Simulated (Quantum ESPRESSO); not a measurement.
Worked example: self-consistent single point of V5Ge3 (I4/mcm, 16 atoms in the cell) in Quantum ESPRESSO

Level of theory: LDA (PZ), GBRV 1.5 ultrasoft (LDA) pseudopotentials (plane waves; Quantum ESPRESSO 7.5).

This input was run:

```fortran
&CONTROL
   calculation = 'scf',
   outdir = './tmp/',
   pseudo_dir = './',
   tprnfor = .true.,
   tstress = .true.,
/
&SYSTEM
   ibrav = 0,
   nat = 16,
   ntyp = 2,
   ecutwfc = 50,
   ecutrho = 400,
   occupations = 'smearing',
   smearing = 'methfessel-paxton',
   degauss = 0.0073499,
/
&ELECTRONS
   conv_thr = 1.0d-10,
   mixing_beta = 0.5,
/
ATOMIC_SPECIES
V     50.9415  v_lda_v1.4.uspp.F.UPF
Ge    72.6300  ge_lda_v1.4.uspp.F.UPF
ATOMIC_POSITIONS {crystal}
V     0.0748700000    0.2285900000    0.3034600000
V     0.9251300000    0.7714100000    0.6965400000
V     0.2285900000    0.9251300000    0.1537200000
V     0.7714100000    0.0748700000    0.8462800000
V     0.4251300000    0.7285900000    0.1537200000
V     0.5748700000    0.2714100000    0.8462800000
V     0.2714100000    0.4251300000    0.6965400000
V     0.7285900000    0.5748700000    0.3034600000
V     0.7500000000    0.2500000000    0.5000000000
V     0.2500000000    0.7500000000    0.5000000000
Ge    0.1663900000    0.6663900000    0.8327800000
Ge    0.8336100000    0.3336100000    0.1672200000
Ge    0.6663900000    0.8336100000    0.5000000000
Ge    0.3336100000    0.1663900000    0.5000000000
Ge    0.7500000000    0.7500000000    0.0000000000
Ge    0.2500000000    0.2500000000    0.0000000000
K_POINTS {automatic}
4 4 4  1 1 1
CELL_PARAMETERS {angstrom}
  -4.8740570000     4.8740570000     2.4702130000
   4.8740570000    -4.8740570000     2.4702130000
   4.8740570000     4.8740570000    -2.4702130000
```

Output (repeated stretches shortened):

```
     Message from routine setup:
     using ibrav=0 with symmetry is DISCOURAGED, use correct ibrav instead
     G-vector sticks info
     --------------------
     sticks:   dense  smooth     PW     G-vecs:    dense   smooth      PW
     Sum        3859    1935    557               213837    75537   11611

     bravais-lattice index     =            0
     lattice parameter (alat)  =      13.8370  a.u.
     unit-cell volume          =    1584.0621 (a.u.)^3
     number of atoms/cell      =           16
     number of atomic types    =            2
     number of electrons       =       214.00
     number of Kohn-Sham states=          128
     kinetic-energy cutoff     =      50.0000  Ry
     charge density cutoff     =     400.0000  Ry
     scf convergence threshold =      1.0E-10
     mixing beta               =       0.5000
     number of iterations used =            8  plain     mixing
     Exchange-correlation=  SLA  PZ   NOGX NOGC
                           (   1   1   0   0   0   0   0)

     crystal axes: (cart. coord. in units of alat)
               a(1) = (  -0.665653   0.665653   0.337359 )
               a(2) = (   0.665653  -0.665653   0.337359 )
               a(3) = (   0.665653   0.665653  -0.337359 )

     reciprocal axes: (cart. coord. in units 2 pi/alat)
               b(1) = (  0.000000  0.751142  1.482102 )
               b(2) = (  0.751142  0.000000  1.482102 )
               b(3) = (  0.751142  0.751142  0.000000 )

     ./v_lda_v1.4.uspp.F.UPF
     Pseudo is Ultrasoft + core correction, Zval = 13.0
     Using radial grid of  853 points,  6 beta functions with:
     Q(r) pseudized with  8 coefficients,  rinner =    1.100   1.100   1.100
                                                       1.100   1.100

     ./ge_lda_v1.4.uspp.F.UPF
     Pseudo is Ultrasoft + core correction, Zval = 14.0
     Using radial grid of  873 points,  6 beta functions with:
   [... lines left out ...]

     number of k points=    11  Methfessel-Paxton smearing, width (Ry)=  0.0073
                       cart. coord. in units 2pi/alat
        k(    1) = (   0.1877854   0.1877854   0.3705254), wk =   0.2500000
        k(    2) = (   0.3755708   0.3755708   0.3705254), wk =   0.1250000
        k(    3) = (   0.0000000   0.0000000   0.3705254), wk =   0.0625000
        k(    4) = (   0.3755708   0.1877854   0.7410509), wk =   0.2500000
        k(    5) = (   0.0000000  -0.1877854   0.7410509), wk =   0.2500000
        k(    6) = (   0.0000000   0.3755708  -0.3705254), wk =   0.2500000
        k(    7) = (  -0.5633562  -0.1877854  -0.3705254), wk =   0.2500000
        k(    8) = (   0.0000000   0.1877854   0.0000000), wk =   0.1250000
        k(    9) = (   0.1877854   0.3755708   0.0000000), wk =   0.2500000
        k(   10) = (   0.0000000   0.0000000   1.1115763), wk =   0.0625000
        k(   11) = (   0.0000000   0.5633562   0.0000000), wk =   0.1250000

     Dense  grid:   213837 G-vectors     FFT dimensions: (  90,  90,  90)

     Smooth grid:    75537 G-vectors     FFT dimensions: (  64,  64,  64)

     Initial potential from superposition of free atoms

     starting charge     213.9855, renormalised to     214.0000

     negative rho (up, down):  3.363E-03 0.000E+00
     Self-consistent Calculation

     iteration #  1     ecut=    50.00 Ry     beta= 0.50
     Davidson diagonalization with overlap
     ethr =  1.00E-02,  avg # of iterations =  2.0

     Threshold (ethr) on eigenvalues was too large:
     Diagonalizing with lowered threshold

     Davidson diagonalization with overlap
     ethr =  5.60E-04,  avg # of iterations =  2.8

     negative rho (up, down):  5.233E-03 0.000E+00

     total energy              =   -2729.02651859 Ry
     estimated scf accuracy    <       1.33681746 Ry

     iteration #  2     ecut=    50.00 Ry     beta= 0.50
     Davidson diagonalization with overlap
     ethr =  6.25E-04,  avg # of iterations =  9.1

     negative rho (up, down):  4.700E-03 0.000E+00

     total energy              =   -2728.01703428 Ry
     estimated scf accuracy    <      29.43703814 Ry

     iteration #  3     ecut=    50.00 Ry     beta= 0.50
     Davidson diagonalization with overlap
     ethr =  6.25E-04,  avg # of iterations =  8.5

     negative rho (up, down):  4.823E-03 0.000E+00

     total energy              =   -2729.68865664 Ry
     estimated scf accuracy    <       0.23160801 Ry

   [... 11 blocks of this kind left out ...]

     iteration # 15     ecut=    50.00 Ry     beta= 0.50
     Davidson diagonalization with overlap
     ethr =  2.61E-12,  avg # of iterations =  3.6

     negative rho (up, down):  5.192E-03 0.000E+00

     total energy              =   -2729.71096377 Ry
     estimated scf accuracy    <          3.1E-10 Ry

     iteration # 16     ecut=    50.00 Ry     beta= 0.50
     Davidson diagonalization with overlap
     ethr =  1.46E-13,  avg # of iterations =  4.9

     negative rho (up, down):  5.191E-03 0.000E+00
     End of self-consistent calculation

          k = 0.1878 0.1878 0.3705 (  9471 PWs)   bands (ev):

   -48.8155 -48.8051 -48.8023 -48.7917 -48.7829 -48.7728 -48.7720 -48.7653
   -48.6852 -48.5823 -23.1263 -23.1082 -23.0992 -23.0909 -23.0879 -23.0857
   -23.0721 -23.0576 -23.0443 -23.0417 -23.0313 -23.0304 -22.9975 -22.9834
   -22.9802 -22.9754 -22.9672 -22.8861 -22.8847 -22.8808 -22.8805 -22.8785
   -22.8732 -22.8365 -22.8351 -22.8337 -22.8272 -22.8070 -22.8059 -22.4237
    -9.9473  -9.8059  -9.8058  -9.6755  -9.6755  -9.6731  -9.6658  -9.6578
    -9.6497  -9.6238  -9.3379  -9.3373  -9.3359  -9.3347  -9.3316  -9.3310
    -9.3266  -9.3245  -9.3245  -9.3234  -9.3230  -9.3216  -9.3213  -9.3195
    -9.3194  -9.3186  -9.3183  -9.3157  -9.3136  -9.3119   3.3591   4.9493
     5.5450   6.1308   6.1843   6.4887   9.4759   9.7755  10.0660  10.6224
    10.7445  11.4135  11.4553  11.8358  11.9204  11.9255  11.9514  12.2545
    12.3644  12.4509  12.5409  12.6195  12.8336  13.2196  13.3648  13.5118
    13.6767  13.6813  13.7746  13.8483  13.9615  14.0615  14.1289  14.2986
    14.3539  14.5585  14.6736  14.9175  14.9974  15.1434  15.3124  15.5794
    15.6003  15.6432  15.7689  15.8130  15.8295  15.9122  16.1240  16.1936
    16.2198  16.2652  16.4432  16.5535  16.5775  16.6811  16.6821  16.7545

          k = 0.3756 0.3756 0.3705 (  9464 PWs)   bands (ev):

   -48.8129 -48.8081 -48.8014 -48.7917 -48.7849 -48.7724 -48.7711 -48.7651
   -48.6851 -48.5823 -23.1232 -23.1077 -23.1024 -23.0980 -23.0874 -23.0796
   -23.0735 -23.0540 -23.0501 -23.0434 -23.0281 -23.0225 -23.0028 -22.9844
   -22.9752 -22.9743 -22.9690 -22.8874 -22.8873 -22.8849 -22.8845 -22.8777
   -22.8686 -22.8381 -22.8362 -22.8285 -22.8282 -22.8073 -22.8045 -22.4236
    -9.9473  -9.8059  -9.8057  -9.6755  -9.6755  -9.6732  -9.6658  -9.6578
    -9.6497  -9.6238  -9.3379  -9.3370  -9.3358  -9.3351  -9.3320  -9.3311
    -9.3257  -9.3249  -9.3243  -9.3229  -9.3228  -9.3217  -9.3215  -9.3210
    -9.3193  -9.3192  -9.3181  -9.3160  -9.3133  -9.3107   3.4602   4.8491
     5.4403   6.0824   6.1515   6.5461   9.5214   9.8524  10.2963  10.5759
   [... lines left out ...]
     the Fermi energy is    14.7192 ev
!    total energy              =   -2729.71096377 Ry
   [... lines left out ...]
     atom    5 type  1   force =     0.00289139    0.00287877    0.00000000
     atom    6 type  1   force =    -0.00289139   -0.00287877    0.00000000
     atom    7 type  1   force =     0.00287877   -0.00289139    0.00000000
     atom    8 type  1   force =    -0.00287877    0.00289139    0.00000000
     atom    9 type  1   force =     0.00000000    0.00000000    0.00000000
     atom   10 type  1   force =    -0.00000000   -0.00000000    0.00000000
     atom   11 type  2   force =    -0.00691274   -0.00691274    0.00000000
     atom   12 type  2   force =     0.00691274    0.00691274    0.00000000
     atom   13 type  2   force =     0.00691274   -0.00691274    0.00000000
     atom   14 type  2   force =    -0.00691274    0.00691274    0.00000000
     atom   15 type  2   force =     0.00000000    0.00000000    0.00000000
     atom   16 type  2   force =     0.00000000    0.00000000    0.00000000

     Total force =     0.022704     Total SCF correction =     0.000009

     negative rho (up, down):  5.191E-03 0.000E+00
          total   stress  (Ry/bohr**3)                   (kbar)     P=     -189.67
  -0.00132312  -0.00000000  -0.00000000         -194.64       -0.00       -0.00
  -0.00000000  -0.00132312  -0.00000000           -0.00     -194.64       -0.00
  -0.00000000  -0.00000000  -0.00122179           -0.00       -0.00     -179.73

   JOB DONE.
```

The run converged in 16 iterations.

The starting cell comes from a database of computed structures (which also holds hypothetical and non-ambient phases and stackings), without a prior relaxation at this level. Its lattice was rescaled by a random factor within 2.5 % of one. Spin polarisation is off. With a pressure of about -19 GPa the cell is away from its equilibrium volume at this level.

Cost on one core of a shared machine: roughly 20 min.
